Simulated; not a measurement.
Step 5 of a relaxation of a melt-quenched model of amorphous Hf17O36C. It is a model cell: composition and starting density were chosen by hand, and all elements were melted together.

```xyz
54
Lattice="8.8133 0.0000 0.0000 0.0000 8.8133 0.0000 0.0000 0.0000 8.8133" Properties=species:S:1:pos:R:3 pbc="T T T"
Hf     4.0501     3.5774     4.6181
Hf     4.8469     1.1296     2.7214
Hf     2.9276     7.0099     3.3574
Hf     2.0220     0.8747     4.6569
Hf     0.7202     5.8162     0.6255
Hf     6.9376     5.5669     5.9320
Hf     2.7865     8.2465     0.1161
Hf     6.7542     4.7601     2.6416
Hf     8.5498     0.5388     7.8057
Hf     6.0704     7.7367     0.8994
Hf     6.2465     2.8125     0.1295
Hf     2.8496     2.5550     7.6253
Hf     7.4836     2.0447     5.0637
Hf     8.3099     7.8857     3.4156
Hf     5.4240     8.6966     6.4080
Hf     4.4397     5.4251     8.0110
Hf     0.4791     2.6312     1.8583
O      6.7022     1.7608     7.0391
O      0.4503     1.2424     6.0651
O      3.5902     5.2189     3.6650
O      7.9913     1.6199     0.5998
O      5.6384     3.0504     2.2391
O      6.3004     4.5454     7.6014
O      6.9948     8.0546     7.8539
O      0.9186     7.8444     8.2112
O      8.0631     3.1684     3.4047
O      4.2317     3.4256     8.7551
O      1.0304     3.7067     7.7739
O      1.4361     4.3553     1.7530
O      7.8825     6.8100     1.5854
O      4.6041     7.5372     8.1670
O      3.6974     4.4008     6.4669
O      1.3416     7.6389     4.5028
O      8.7974     5.5805     7.2571
O      7.2506     8.7074     5.1227
O      5.3050     1.0113     0.6502
O      5.3591     6.7123     5.9860
O      2.6275     6.0704     8.6852
O      8.5355     3.8558     5.9248
O      3.0618     2.0808     3.2218
O      5.4287     1.7340     4.6887
O      3.9736     8.1129     1.8861
O      3.5490     0.6902     7.1726
O      6.0680     4.2003     4.7385
O      7.6975     6.0527     4.0737
O      2.5708     2.5403     5.6079
O      1.8334     1.4300     0.2718
O      1.5486     7.2963     1.8903
O      7.8255     4.1126     0.9968
O      5.4892     5.7757     1.2559
O      6.5445     8.7137     2.6537
O      3.8015     8.5623     4.4342
O      0.4971     0.9855     3.2712
C      0.2806     4.3508     6.9653
```

Computed with PBE, scalar-relativistic without spin-orbit coupling (plane waves to 420 eV, PAW). Sampling: the zone centre alone; Fermi-Dirac width 0.02 eV; no spin polarisation.

Q: Predict the force on each atom.

A: 
| atom | Fx | Fy | Fz |
|---|---|---|---|
| Hf1 | -0.07 | -0.02 | 0.02 |
| Hf2 | -0.03 | 0.07 | -0.06 |
| Hf3 | -0.02 | 0.08 | 0.01 |
| Hf4 | -0.01 | -0.04 | -0.01 |
| Hf5 | 0.06 | 0.06 | -0.01 |
| Hf6 | -0.04 | -0.09 | -0.01 |
| Hf7 | -0.06 | 0.10 | -0.11 |
| Hf8 | 0.04 | -0.08 | -0.09 |
| Hf9 | 0.08 | 0.06 | -0.05 |
| Hf10 | -0.03 | 0.03 | -0.02 |
| Hf11 | -0.03 | 0.00 | -0.02 |
| Hf12 | -0.09 | -0.01 | 0.08 |
| Hf13 | 0.05 | -0.11 | -0.02 |
| Hf14 | 0.14 | 0.03 | -0.08 |
| Hf15 | -0.06 | 0.10 | -0.10 |
| Hf16 | -0.02 | -0.02 | 0.07 |
| Hf17 | 0.00 | -0.04 | -0.05 |
| O18 | 0.00 | -0.02 | 0.09 |
| O19 | -0.04 | -0.01 | 0.04 |
| O20 | 0.03 | -0.06 | -0.02 |
| O21 | 0.03 | -0.01 | 0.01 |
| O22 | 0.02 | 0.03 | 0.00 |
| O23 | 0.05 | 0.03 | -0.04 |
| O24 | 0.00 | -0.02 | 0.03 |
| O25 | -0.01 | -0.02 | 0.04 |
| O26 | -0.01 | 0.00 | 0.03 |
| O27 | 0.03 | 0.01 | 0.02 |
| O28 | 0.08 | 0.10 | -0.01 |
| O29 | 0.02 | 0.07 | 0.04 |
| O30 | 0.03 | -0.05 | 0.00 |
| O31 | 0.00 | -0.01 | 0.02 |
| O32 | 0.03 | 0.00 | -0.03 |
| O33 | -0.01 | -0.02 | 0.01 |
| O34 | -0.02 | -0.01 | 0.03 |
| O35 | -0.07 | 0.07 | -0.01 |
| O36 | 0.01 | -0.03 | -0.01 |
| O37 | 0.03 | -0.02 | 0.01 |
| O38 | 0.06 | 0.02 | 0.06 |
| O39 | -0.04 | 0.16 | 0.10 |
| O40 | 0.00 | -0.03 | -0.04 |
| O41 | 0.05 | -0.02 | 0.09 |
| O42 | -0.02 | 0.00 | 0.01 |
| O43 | 0.05 | -0.08 | -0.02 |
| O44 | 0.04 | 0.04 | -0.02 |
| O45 | -0.02 | 0.00 | 0.03 |
| O46 | -0.07 | 0.08 | 0.02 |
| O47 | 0.01 | 0.03 | 0.00 |
| O48 | -0.13 | -0.05 | 0.04 |
| O49 | -0.10 | 0.01 | 0.02 |
| O50 | -0.02 | -0.02 | -0.07 |
| O51 | 0.03 | -0.02 | 0.04 |
| O52 | 0.08 | -0.05 | 0.04 |
| O53 | 0.02 | 0.04 | 0.01 |
| C54 | -0.02 | -0.31 | -0.09 |
(forces in eV/Å)
